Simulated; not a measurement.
Take MoS₂ in the 3R-MoS2 type structure (space group R3m, No. 160; a = 3.1531 Å, c = 17.9913 Å (hexagonal axes); layered, stacked along the Cartesian z axis) as the base.

Modification: the layers are restacked (two layers a cell, second turned by 180° and shifted by [0, 0], start P6_3/mmc, with Mo directly above Mo, a hypothetical stacking unlike natural 2H-MoS₂, where Mo sits above S; shifts [u, v] are in units of the layer's in-plane vectors (at 120° in hexagonal layers), while a₁, a₂ are such vectors taken at 60°) and relaxed.

Levels (PAW): PBE-D3(BJ) (420 eV, spin-orbit coupling left out); r2SCAN (500 eV, no spin-orbit coupling).

The geometry is relaxed with PBE-D3(BJ).

* **PBE-D3(BJ) gap character**: indirect, Γ → K–Γ (47 % along)
* **PBE-D3(BJ) band gap**: 0.82 eV
* **PBE-D3(BJ) width of the top valence band**: 1.61 eV
* **PBE-D3(BJ) smallest direct gap**: 1.73 eV

Q: How does going to r2SCAN change the gap character, band gap, width of the top valence band and smallest direct gap?

A: The gap character (in this cell's own zone, which can be folded) stays indirect, Γ → K–Γ (47 % along); the band gap goes up by 0.11 eV to 0.93 eV; the width of the top valence band increases by 0.07 eV, from 1.61 eV to 1.68 eV; the smallest direct gap goes up by 0.11 eV (1.73 eV → 1.84 eV).

Single points use the geometry relaxed with PBE-D3(BJ). No symmetry-breaking start was tried, so stability is untested. No dispersion term is included in some or all runs, though the crystal is layered or molecular. k-point labels follow each cell's own Brillouin zone.
